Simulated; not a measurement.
Ru (Fm-3m, No. 225, 1 atom in the cell; start COD 1534914; another form than the element's usual one) was calculated with r²SCAN (PAW).

Numerical settings: plane-wave cutoff 560 eV, 24×24×24 k mesh, Fermi–Dirac smearing 0.05 eV, no spin polarisation, scalar-relativistic PAW data made under PBE.

Cell (relaxed at this level):

```cif
data_Ru4
_chemical_formula_sum 'Ru4'
_space_group_name_H-M_alt 'Fm-3m'
_space_group_IT_number 225
_space_group_name_Hall '-F 4 2 3'
_cell_length_a 3.78680
_cell_length_b 3.78680
_cell_length_c 3.78680
_cell_angle_alpha 90.000
_cell_angle_beta 90.000
_cell_angle_gamma 90.000
loop_
_atom_site_label
_atom_site_type_symbol
_atom_site_symmetry_multiplicity
_atom_site_Wyckoff_symbol
_atom_site_fract_x
_atom_site_fract_y
_atom_site_fract_z
_atom_site_occupancy
Ru1 Ru 4 a 0.00000 0.00000 0.00000 1
```
(The calculation used a cell of 1 atom; values per cell refer to that cell.)

Problem. What does this level give for the bulk modulus B0?

Solution. 
- bulk modulus B0: 333 GPa

The run finds no gap.

Note: the bulk modulus is −V dP/dV from two relaxed cells at ±2 % in volume; the relaxation could not lower the start's symmetry, so the cell can be a saddle point above a distorted one.

Static lattice: no zero-point or thermal effects.
